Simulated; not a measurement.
**Response to strain in Rh**

The parent structure is Rh in the fcc (Cu type) structure (space group Fm-3m, No. 225; relaxed with 0.1 eV smearing).

```xyz
1
Lattice="0.0000 1.8908 1.8908 1.8908 0.0000 1.8908 1.8908 1.8908 0.0000" Properties=species:S:1:pos:R:3 pbc="T T T"
Rh     0.0000     0.0000     0.0000
```

Cartesian axes are those of the cell as printed.

Strains are applied to the cell and any free atomic positions relax.

Method: DFT with PBEsol, PAW potentials and a 420 eV plane-wave cutoff, no spin-orbit coupling.

Candidates:
(a) tensor shear ε_xy = +0.57 %
(b) tensor shear ε_xy = +1.14 %
(c) tensor shear ε_xy = +2.00 %
(d) tensor shear ε_xy = +1.71 %

Notes on the quantities. energy relative to the base: free energy F.

Problem. Order them by energy relative to the base, highest first.

Solution. (c) tensor shear ε_xy = +2.00 % (+14 meV/atom), (d) tensor shear ε_xy = +1.71 % (+10 meV/atom), (b) tensor shear ε_xy = +1.14 % (+4.6 meV/atom), (a) tensor shear ε_xy = +0.57 % (+1.1 meV/atom)

Whether these cells are dynamically stable was not tested. All final runs are without spin polarisation.
